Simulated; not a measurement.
HgS, response to strain

Start from HgS in the zinc blende structure (space group F-43m, No. 216).

```xyz
2
Lattice="0.0000 2.9958 2.9958 2.9958 0.0000 2.9958 2.9958 2.9958 0.0000" Properties=species:S:1:pos:R:3 pbc="T T T"
Hg     0.0000     0.0000     0.0000
S      1.4979     1.4979     1.4979
```

Cartesian axes are those of the cell as printed.

Strains are applied to the cell and any free atomic positions relax.

Level of theory: PBE/PAW, scalar-relativistic without spin-orbit coupling.

Notes on the quantities. energy relative to the base: free energy F.

```csv
case,energy relative to the base,shortest interatomic distance
base,0 meV/atom,259.4 pm
tensor shear ε_xy = +1.14 %,(withheld),259.4 pm
tensor shear ε_xy = +2.00 %,(withheld),259.5 pm
tensor shear ε_xy = +1.71 %,+2.4 meV/atom,259.5 pm
tensor shear ε_xy = +0.57 %,+0.3 meV/atom,259.4 pm
tensor shear ε_xy = +0.86 %,(withheld),259.5 pm
tensor shear ε_xy = +0.29 %,+0.1 meV/atom,259.4 pm
tensor shear ε_xy = +1.43 %,(withheld),259.5 pm
```

Problem. Complete the table.

Solution. 
- tensor shear ε_xy = +1.14 %, energy relative to the base: +1.1 meV/atom
- tensor shear ε_xy = +2.00 %, energy relative to the base: +3.3 meV/atom
- tensor shear ε_xy = +0.86 %, energy relative to the base: +0.6 meV/atom
- tensor shear ε_xy = +1.43 %, energy relative to the base: +1.7 meV/atom

Stability against distortions was not tested. The final runs are not spin-polarised.
